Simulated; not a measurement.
Unnamed-code run on HfBe₂ (P6/mmm, 3 atoms in the cell): self-consistent single point.

Computed with LDA (PW92) with spin-orbit coupling, PAW files made with PBE (plane waves; the unnamed code).

```
HfBe2
1.0
    3.77950     0.00000     0.00000
   -1.88975     3.27314     0.00000
    0.00000     0.00000     3.16996
Hf Be
1 2
Direct
  0.00000   0.00000   0.00000
  0.33333   0.66667   0.50000
  0.66667   0.33333   0.50000
```

Reference input (self-consistent single point, DFT, LDA (PW92), plane waves, PAW files made with PBE): kpoints.mp_grid.grid = 10 10 10; hamiltonian.xc = lda; hamiltonian.pseudopotentials = {kind: paw} (the program's default PAW files); scf.occupations.method = gaussian; scf.occupations.width = 0.05 eV. This run's input differs from it in these lines:

Unnamed-code input:
```diff
@@ -13,3 +13,6 @@
   xc: lda
-  pseudopotentials: { paw: { folder: ./paw }, kind: paw }
+  pseudopotentials: { paw: { folder: ./paw }, kind: paw_fr }
+magnetization:
+  noncollinear: true
+  spin_orbit: true
 scf:
```

Output (repeated stretches shortened):

```
SCF iter   1: F=—  HF=-15672.969212 eV  |F-HF|=—  |Δ(HF+E_count)|=         —  Δρ=5.28e-2  dr2=2.27e0  dr2_m=0.00e0 (ungated)  ethr=3.10e-3  |M|=0.00e0 ∫|m|=0.00e0 μB  |m|>n=0.0e0 m-floor=0.0e0 τ_xc=0.0e0  β_m=0.30  ⟨swp⟩=7.0  Hψ=7606  notcnv=0  defer=18
all-band conjugate gradients solve this SCF's bands
preconditioner: auto → none
   [... lines left out ...]
SCF iter   6: F=—  HF=-15672.188818 eV  |F-HF|=—  |Δ(HF+E_count)|=   1.39e-5  Δρ=1.21e-4  dr2=1.87e-6  dr2_m=0.00e0 (ungated)  ethr=9.47e-8  |M|=0.00e0 ∫|m|=0.00e0 μB  |m|>n=0.0e0 m-floor=0.0e0 τ_xc=0.0e0  β_m=0.67  ⟨swp⟩=2.1  Hψ=2775  notcnv=0  defer=276
SCF iter   7: F=-15672.188817 eV  HF=-15672.188817 eV  |F-HF|=7.26e-9  |Δ(HF+E_count)|=   8.51e-7  Δρ=1.24e-5  dr2=1.97e-8  dr2_m=0.00e0 (ungated)  ethr=3.33e-10  |M|=0.00e0 ∫|m|=0.00e0 μB  |m|>n=0.0e0 m-floor=0.0e0 τ_xc=0.0e0  ⟨swp⟩=9.1  Hψ=8877  notcnv=0
SCF 1 converged in 7 iterations: F = -15672.188817 eV  dr2 = 1.97e-8
Magnetization: |M| = 0.0000 μB,  M = (+0.0000, +0.0000, +0.0000) μB
Absolute magnetization: 0.0000 μB (∫|m|)
  site 0: m = (+0.0000, +0.0000, +0.0000) μB, |m| = 0.0000 μB  (R = 1.11 Å)
  site 1: m = (+0.0000, +0.0000, +0.0000) μB, |m| = 0.0000 μB  (R = 0.90 Å)
  site 2: m = (+0.0000, +0.0000, +0.0000) μB, |m| = 0.0000 μB  (R = 0.90 Å)
Free energy (F): -15672.188817 eV
Internal energy: -15672.185851 eV  (E = F + TS)
E sigma→0 (E₀):  -15672.187334 eV
Entropy (-TS):   -0.002967 eV (-0.989 meV/atom)
Fermi energy:    12.230109 eV
--- Forces (eV/Å), atoms counted from 1 ---
  atom   1  Hf     0.00000000     0.00000000     0.00000000
   [... zero for the other atoms too ...]
--- Stress (GPa, compression-positive) ---
       -6.193425      -0.000000       0.000000
       -0.000000      -6.193425       0.000000
        0.000000       0.000000      -7.039590
  P = ⅓ Tr σ = -6.4755 GPa (-64.755 kbar)
  The stress holds the Pulay correction. Without it, at fixed plane waves, as pw.x and ABINIT print it: P = -6.5141 GPa
```

The run converged in 7 iterations. Against the reference run the pressure goes from -6.15 to -6.48 GPa.

The starting cell comes from a database of computed structures (which also holds hypothetical and non-ambient phases and stackings), without a prior relaxation at this level. With a pressure of about -6 GPa the cell is away from its equilibrium volume at this level. The unnamed code's pressure includes its estimate of the finite-basis (Pulay) stress.
